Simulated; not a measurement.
A thermal frame of MoSi2 (C11b type), cell Si36Mo18, started from the crystal [in the run: it stayed crystalline; mean temperature 2166 K (target 2120 K); density 5.80 g/cm³, volume +8 % from the start crystal's; under uneven stress (diagonal components 0.9 GPa apart)], from MD with PBE at 2120 K. Method: r2SCAN (plane waves, PAW).

```yaml
plane_wave_cutoff: 500 eV
k-points: 2x2x2 mesh shifted by half a step
Fermi-Dirac width: 0.183 eV
spin: not polarised; no spin-orbit coupling
```

A check of the k-sampling: on the last frame of the same run a denser mesh moved the PBE forces by 0.022 eV/Å rms, the static pressure by 0.06 GPa and the free energy by 0 meV/atom.

```xyz
54
Lattice="9.8220 0.0000 0.0000 0.0000 9.8786 0.0000 0.0000 0.0000 8.0823" Properties=species:S:1:pos:R:3 pbc="T T T"
Si     1.7303     1.5353     1.7391
Si     0.6658    -0.2602     3.5190
Si     0.8172    -0.1954     6.0561
Si     2.3244     1.1743     7.4420
Mo     0.4461    -0.1295     0.5496
Mo     2.2776     1.4922     4.4740
Si     2.1032     4.6550     1.5540
Si     0.6045     2.9797     3.4289
Si     0.5589     2.6195     5.8712
Si     1.9018     4.6744     7.3464
Mo     0.1655     3.0135     0.4054
Mo     1.8504     4.7923     4.2961
Si     2.2753     8.3332     1.8384
Si     0.2224     6.4950     2.7300
Si     0.4196     6.2448     5.6382
Si     1.8716     7.6677     7.1635
Mo     0.6007     6.4511     0.3042
Mo     2.3698     7.8270     4.5498
Si     5.2280     1.7542     1.4547
Si     3.9741    -0.0760     2.9851
Si     3.8022    -0.1391     5.7303
Si     5.1220     1.4437     7.2210
Mo     3.7844    -0.3539     0.4735
Mo     5.4514     1.3468     4.5101
Si     5.2083     4.5173     1.7561
Si     3.4893     3.2500     3.0363
Si     3.6537     3.6417     5.8281
Si     5.5155     4.7195     7.0851
Mo     3.5682     3.0387     0.2595
Mo     5.2544     4.7813     4.3910
Si     5.5920     7.5126     2.1084
Si     3.5895     6.2116     2.9953
Si     3.9124     6.2977     5.7422
Si     5.3155     7.8075     7.2716
Mo     3.7474     6.1099     0.2299
Mo     5.4140     7.8103     4.7150
Si     8.4235     1.3228     1.8271
Si     6.9392    -0.1875     3.2456
Si     6.7560    -0.2533     5.9472
Si     8.5343     1.0994     7.2297
Mo     7.0134    -0.2930     0.3424
Mo     8.6108     1.4870     4.3496
Si     8.7254     4.5152     1.6848
Si     7.1840     3.3383     3.2679
Si     7.0833     3.0181     5.7663
Si     8.7989     5.0152     7.1891
Mo     7.0025     2.9934     0.3765
Mo     8.9028     4.6380     4.4854
Si     8.6892     8.3795     1.7665
Si     7.5234     6.4723     2.8505
Si     7.1573     6.4696     5.7609
Si     8.6597     8.1077     7.1738
Mo     7.1799     6.2941     0.4438
Mo     8.7364     8.0317     4.3832
```

Give the forces on all atoms (eV/Å), the static pressure (no kinetic part).


```json
[
 {"atom": "Si1", "Fx Fy Fz": "1.278 0.351 1.153"},
 {"atom": "Si2", "Fx Fy Fz": "-0.291 0.166 -1.347"},
 {"atom": "Si3", "Fx Fy Fz": "-0.785 -0.368 -1.234"},
 {"atom": "Si4", "Fx Fy Fz": "-1.003 0.780 -1.757"},
 {"atom": "Mo5", "Fx Fy Fz": "0.755 -1.635 -1.593"},
 {"atom": "Mo6", "Fx Fy Fz": "-1.051 -1.230 -0.201"},
 {"atom": "Si7", "Fx Fy Fz": "-1.128 0.681 1.992"},
 {"atom": "Si8", "Fx Fy Fz": "-1.698 0.004 -2.433"},
 {"atom": "Si9", "Fx Fy Fz": "-0.985 1.687 0.746"},
 {"atom": "Si10", "Fx Fy Fz": "0.068 -0.507 -2.861"},
 {"atom": "Mo11", "Fx Fy Fz": "4.247 -0.522 -1.113"},
 {"atom": "Mo12", "Fx Fy Fz": "4.420 -0.728 0.613"},
 {"atom": "Si13", "Fx Fy Fz": "-1.058 -2.055 0.771"},
 {"atom": "Si14", "Fx Fy Fz": "1.961 -0.737 2.528"},
 {"atom": "Si15", "Fx Fy Fz": "1.218 1.677 0.682"},
 {"atom": "Si16", "Fx Fy Fz": "4.282 3.160 -2.520"},
 {"atom": "Mo17", "Fx Fy Fz": "-4.334 -2.154 3.049"},
 {"atom": "Mo18", "Fx Fy Fz": "-3.250 2.551 -0.948"},
 {"atom": "Si19", "Fx Fy Fz": "0.893 -2.241 2.882"},
 {"atom": "Si20", "Fx Fy Fz": "0.238 -0.175 0.874"},
 {"atom": "Si21", "Fx Fy Fz": "0.350 -1.261 0.338"},
 {"atom": "Si22", "Fx Fy Fz": "1.645 -0.385 -1.864"},
 {"atom": "Mo23", "Fx Fy Fz": "0.695 0.860 -0.710"},
 {"atom": "Mo24", "Fx Fy Fz": "-0.977 0.848 -0.499"},
 {"atom": "Si25", "Fx Fy Fz": "1.232 0.566 -0.649"},
 {"atom": "Si26", "Fx Fy Fz": "0.961 -1.188 1.005"},
 {"atom": "Si27", "Fx Fy Fz": "-0.730 -1.976 -0.443"},
 {"atom": "Si28", "Fx Fy Fz": "0.365 -0.111 0.604"},
 {"atom": "Mo29", "Fx Fy Fz": "0.581 0.810 1.384"},
 {"atom": "Mo30", "Fx Fy Fz": "1.481 -1.921 -0.303"},
 {"atom": "Si31", "Fx Fy Fz": "-1.611 1.319 -1.571"},
 {"atom": "Si32", "Fx Fy Fz": "0.303 0.735 0.320"},
 {"atom": "Si33", "Fx Fy Fz": "-1.581 0.064 1.280"},
 {"atom": "Si34", "Fx Fy Fz": "0.357 0.940 0.200"},
 {"atom": "Mo35", "Fx Fy Fz": "0.751 1.760 2.601"},
 {"atom": "Mo36", "Fx Fy Fz": "0.965 2.845 -3.380"},
 {"atom": "Si37", "Fx Fy Fz": "0.578 0.903 -0.361"},
 {"atom": "Si38", "Fx Fy Fz": "0.135 -0.290 -0.106"},
 {"atom": "Si39", "Fx Fy Fz": "0.595 -0.092 -1.027"},
 {"atom": "Si40", "Fx Fy Fz": "0.645 2.614 -1.054"},
 {"atom": "Mo41", "Fx Fy Fz": "-0.587 -0.498 1.568"},
 {"atom": "Mo42", "Fx Fy Fz": "0.423 -1.532 2.197"},
 {"atom": "Si43", "Fx Fy Fz": "-1.248 0.786 0.739"},
 {"atom": "Si44", "Fx Fy Fz": "-1.133 -1.456 -0.966"},
 {"atom": "Si45", "Fx Fy Fz": "0.008 -0.047 0.337"},
 {"atom": "Si46", "Fx Fy Fz": "-0.551 -2.224 -0.714"},
 {"atom": "Mo47", "Fx Fy Fz": "-1.048 1.342 -0.093"},
 {"atom": "Mo48", "Fx Fy Fz": "-4.143 1.406 -0.625"},
 {"atom": "Si49", "Fx Fy Fz": "-0.295 -1.000 0.305"},
 {"atom": "Si50", "Fx Fy Fz": "-0.345 -1.400 2.413"},
 {"atom": "Si51", "Fx Fy Fz": "-0.138 -1.064 0.174"},
 {"atom": "Si52", "Fx Fy Fz": "-0.040 -0.670 -0.081"},
 {"atom": "Mo53", "Fx Fy Fz": "-1.284 0.958 -0.818"},
 {"atom": "Mo54", "Fx Fy Fz": "-0.136 -0.346 0.515"}
]
```
- static pressure (no kinetic part): -4.72 GPa
